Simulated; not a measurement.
Seebeck coefficient (μV/K, mean over directions) of n-type TiO2 (P4_2/mnm) against carrier density, PBEsol with spin-orbit coupling, rigid bands. Computed gap 1.87 eV; densities at which minority carriers matter at this gap, or further valleys turn the trend, are left out. Conductivity mass 1.02 mₑ (harmonic mean over directions), N_c = 1.1e20 cm⁻³ at 300 K.

```csv
electron density,300 K,500 K
1e16 cm⁻³,-1112,-1185
1e17 cm⁻³,…,…
1e18 cm⁻³,-715,-788
3e18 cm⁻³,-620,-694
1e19 cm⁻³,-517,-590
3e19 cm⁻³,-424,-496
1e20 cm⁻³,-325,-393
3e20 cm⁻³,…,-301
1e21 cm⁻³,-149,-204
```

Task: What belongs in the gaps?

Result: 
- 1e17 cm⁻³, 300 K: -913
- 1e17 cm⁻³, 500 K: -987
- 3e20 cm⁻³, 300 K: -238

Rigid bands with a gap fixed in temperature, one relaxation time for all states, no polarons or phonon drag, and whether or not such doping can be reached.
